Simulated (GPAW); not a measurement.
Worked example: self-consistent single point of Si (Fd-3m, 2 atoms in the cell) in GPAW.

Method of the run: PBEsol, GPAW PAW datasets PBEsol (made by gpaw-setup) (plane waves; GPAW 25.7.0).

```yaml
crystal:
  lattice:
    - [0.00000, 2.72185, 2.72185]
    - [2.72185, 0.00000, 2.72185]
    - [2.72185, 2.72185, 0.00000]
  atoms:
    - { symbol: Si, position: [0.25000, 0.25000, 0.25000] }
    - { symbol: Si, position: [0.00000, 0.00000, 0.00000] }
```

Reference input (self-consistent single point, DFT PBE, plane waves, GPAW PAW datasets PBE (gpaw-data 1.0.1)): mode = pw; ecut = 600 eV; xc = PBE; kpts = 8 8 8; mesh shift (steps) = 0 0 0; occupations.name = fermi-dirac; occupations.width = 0.05 eV; nbands = -8; convergence.density = 1e-05 e/electron; convergence.energy = 1e-05 eV/electron; convergence.bands = -6; symmetry.symmorphic = false. This run's input differs from it in these lines:

```diff
@@ -13,3 +13,3 @@
 calc = GPAW(mode={'name': 'pw', 'ecut': 600},
-            xc='PBE',
+            xc='PBEsol',
             kpts={'size': (8, 8, 8), 'gamma': True},
```

Its files differ too (potentials: GPAW PAW datasets PBEsol (made by gpaw-setup)).

Output, abridged:

```
     iter     time        total  log10-change:
                         energy   eigst   dens
iter:   1 --:--:--   -11.612871   +0.64
iter:   2 --:--:--   -11.601255   -0.98  -0.79
iter:   3 --:--:--   -11.511602   -1.62  -0.81
iter:   4 --:--:--   -11.475926   -3.03  -1.31
iter:   5 --:--:--   -11.479130   -3.13  -1.61
iter:   6 --:--:--   -11.475831   -3.79  -1.82
iter:   7 --:--:--   -11.475834   -5.70  -3.04
iter:   8 --:--:--   -11.475851c  -6.05  -3.02
iter:   9 --:--:--   -11.475844c  -6.22  -3.01
iter:  10 --:--:--   -11.475844c  -8.09c -3.89
iter:  11 --:--:--   -11.475844c  -7.91c -3.97
iter:  12 --:--:--   -11.475844c  -9.14c -4.53
iter:  13 --:--:--   -11.475844c -10.00c -5.08c
Converged after 13 iterations.

Dipole moment: (-2.943690, -2.943690, -2.943690) |e|*Ang

Energy contributions relative to reference atoms: (reference = -15743.393420)

Kinetic:        +14.706308
Potential:      -13.065260
External:        +0.000000
XC:             -13.094189
Entropy (-ST):   -0.000065
Local:           -0.022671
SIC:             +0.000000
--------------------------
Free energy:    -11.475877
Extrapolated:   -11.475844

Showing only first 2 kpts
 Kpt  Band  Eigenvalues  Occupancy
  0     2      5.19728    1.98333
  0     3      5.19728    1.98333
  0     4      7.71492    0.00000
  0     5      7.71492    0.00000

  1     2      4.38545    2.00000
  1     3      4.38545    2.00000
  1     4      7.14392    0.00000
  1     5      8.85788    0.00000

Fermi level: 5.43624

Gap: 0.520 eV
Transition (v -> c):
   [... lines left out ...]
Direct/indirect transitions are different
Direct gap: 2.518 eV
Transition at: (s=0, k=0, n=3, [0.00, 0.00, 0.00])
Energy (eV): -11.475844

Forces in eV/Ang:
  0 Si    0.00000    0.00000    0.00000
  1 Si   -0.00000   -0.00000    0.00000

Stress tensor:
     0.001662     0.000000     0.000000
     0.000000     0.001662     0.000000
     0.000000     0.000000     0.001662
Stress (GPa, Voigt): [0.2663 0.2663 0.2663 0.     0.     0.    ]
```

The run converged in 13 iterations. GPAW prints stress with tension positive. Against the reference run the pressure goes from 1.61 to -0.27 GPa and the gap on the mesh goes from 0.624 to 0.520 eV.

The starting cell comes from a database of computed structures (which also holds hypothetical and non-ambient phases and stackings), without a prior relaxation at this level.
